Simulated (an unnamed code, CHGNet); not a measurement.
For B₂O₃ (P3₁21, No. 152), the machine-learned potential CHGNet-r²SCAN (trained on r²SCAN data) gives:

| Property | Value |
|---|---|
| lattice parameter a | 4.364 Å |
| c axis length | 8.399 Å |

What does r²SCAN-D4 (PAW; the unnamed code) give for the same quantities?


- lattice constant a: 4.331 Å (drops by 0.8 %)
- lattice parameter c: 8.284 Å (decreases by 1.4 %)

Changes are worked out from the printed values.

Unless a cell is named, each level is at its own relaxed cell (CHGNet-r²SCAN 9.23, r²SCAN-D4 8.97 Å³/atom).

The unnamed code's density-functional and Hartree–Fock values are scalar-relativistic unless marked +SOC, with PAW data made under PBE.
